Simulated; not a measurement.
The starting structures come from a database of crystals and need not be the phases stable at ambient conditions.

## Evanescent states of LiTaO3 (P4/mbm, not sure to be the ambient phase, 10 atoms a cell, 11.7 Å³ an atom, -5 GPa at this level) along the normal of (100)

Computed with PBEsol (plane waves, PAW).

No gap correction and no spin-orbit coupling; mid-gap values are interpolated between computed energies.

Energies count from the valence-band top; κ is the least over a 8×6 mesh across the current.

```
E (eV)  κ (1/Å)  where
------  -------  -----
0.06      0.164  off Γ
0.18      0.181  off Γ
0.30      0.194      Γ
0.42      0.205      Γ
0.54      0.214      Γ
0.66          ?      Γ
0.78          ?      Γ
0.90          ?      Γ
1.02          ?      Γ
1.14          ?      Γ
1.26          ?      Γ
1.38          ?      Γ
1.50          ?      Γ
1.62          ?      Γ
1.74          ?      Γ
1.86      0.223      Γ
1.98      0.215      Γ
2.10      0.192      Γ
2.22      0.140      Γ
2.34      0.033      Γ
```

### Question
Fill in the missing entries.

### Answer

- 0.66, κ (1/Å): 0.221
- 0.78, κ (1/Å): 0.227
- 0.90, κ (1/Å): 0.232
- 1.02, κ (1/Å): 0.235
- 1.14, κ (1/Å): 0.238
- 1.26, κ (1/Å): 0.239
- 1.38, κ (1/Å): 0.238
- 1.50, κ (1/Å): 0.237
- 1.62, κ (1/Å): 0.234
- 1.74, κ (1/Å): 0.229
